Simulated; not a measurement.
Start of a relaxation of Co, three planes-slab on fcc Cu, six planes-slab (a run towards one local minimum of the spacing) (facing atoms over hollows or bridges; layers strained to one cell; started ferromagnetic):

```xyz
9
Lattice="2.4983 0.0000 0.0000 -1.2491 2.1636 0.0000 0.0000 0.0000 34.5790" Properties=species:S:1:pos:R:3 pbc="T T T"
Cu     0.0000     1.4424     9.0000
Cu     1.2492     0.7212    11.0658
Cu     0.0000     0.0000    13.1315
Cu     0.0000     1.4424    15.1973
Cu     1.2492     0.7212    17.2630
Cu     0.0000     0.0000    19.3288
Co     0.0000     1.4424    21.5788
Co     1.2492     0.7212    23.5788
Co     0.0000     1.4424    25.5788
```
Starting moments (μB, in the order of the record's atoms Cu Cu Cu Cu Cu Cu Co Co Co): 0.0 0.0 0.0 0.0 0.0 0.0 1.7 1.7 1.7.

Level of theory: PBE+D3(BJ) (plane waves to 420 eV, PAW). Spin–orbit coupling is left out. Its k-point mesh 21×21×1, Fermi–Dirac width 0.05 eV. A dipole correction is on.

Held fixed: the whole cell; x and y of atoms 8, 9 are held; free forces relaxed under 0.012 eV/Å.

What does it relax into, and how much energy is released?

The energy falls by 0.076 eV, and the end has space group P3m1, which the start had and the run cannot lower; the largest move of an atom within the cell is 0.170 Å (Co9).

```xyz
9
Lattice="2.4983 0.0000 0.0000 -1.2491 2.1636 0.0000 0.0000 0.0000 34.5790" Properties=species:S:1:pos:R:3 pbc="T T T"
Cu     0.0000     1.4424     9.0323
Cu     1.2491     0.7212    11.1196
Cu     0.0000     0.0000    13.1901
Cu     0.0000     1.4424    15.2653
Cu     1.2491     0.7212    17.3389
Cu     0.0000     0.0000    19.4157
Co     0.0000     1.4424    21.4915
Co     1.2491     0.7212    23.4602
Co     0.0000     1.4424    25.4093
```
Starting moments (μB, in the order of the record's atoms Cu Cu Cu Cu Cu Cu Co Co Co): 0.0 0.0 0.0 0.0 0.0 0.0 1.7 1.7 1.7.
